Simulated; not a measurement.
## Response to strain in Cs

Base system: Cs in the bcc (W type) structure (space group Im-3m, No. 229; relaxed with 0.1 eV smearing).

```xyz
1
Lattice="-3.0036 3.0036 3.0036 3.0036 -3.0036 3.0036 3.0036 3.0036 -3.0036" Properties=species:S:1:pos:R:3 pbc="T T T"
Cs     0.0000     0.0000     0.0000
```

Cartesian axes are those of the cell as printed.

Strains are applied to the cell and any free atomic positions relax.

The values are results of PBEsol (plane waves to 420 eV, PAW, scalar-relativistic without spin-orbit coupling), not measurements.

Notes on the quantities. energy relative to the base: free energy F; pressure: mean of the normal stresses, compression positive.

```
change                          energy relative to the base  volume per atom  pressure
------------------------------  ---------------------------  ---------------  --------
base                                             0 meV/atom        108.39 Å³   0.0 GPa
uniaxial strain ε_zz = −3.00 %                +0.8 meV/atom        105.14 Å³   0.1 GPa
uniaxial strain ε_zz = −2.50 %                            …        105.68 Å³   0.1 GPa
uniaxial strain ε_zz = −2.00 %                +0.3 meV/atom        106.22 Å³   0.0 GPa
uniaxial strain ε_zz = −0.50 %                 0.0 meV/atom        107.85 Å³   0.0 GPa
uniaxial strain ε_zz = +0.50 %                 0.0 meV/atom        108.93 Å³   0.0 GPa
uniaxial strain ε_zz = +1.00 %                +0.1 meV/atom        109.47 Å³   0.0 GPa
uniaxial strain ε_zz = +2.00 %                +0.3 meV/atom        110.56 Å³   0.0 GPa
uniaxial strain ε_zz = +2.50 %                            …        111.10 Å³   0.0 GPa
uniaxial strain ε_zz = +3.00 %                            …        111.64 Å³  -0.1 GPa
```

Task: What belongs in the blanks?

Result: 
- uniaxial strain ε_zz = −2.50 %, energy relative to the base: +0.5 meV/atom
- uniaxial strain ε_zz = +2.50 %, energy relative to the base: +0.4 meV/atom
- uniaxial strain ε_zz = +3.00 %, energy relative to the base: +0.6 meV/atom

Stability against distortions was not tested. The final runs are not spin-polarised.

The program is a first-principles code.
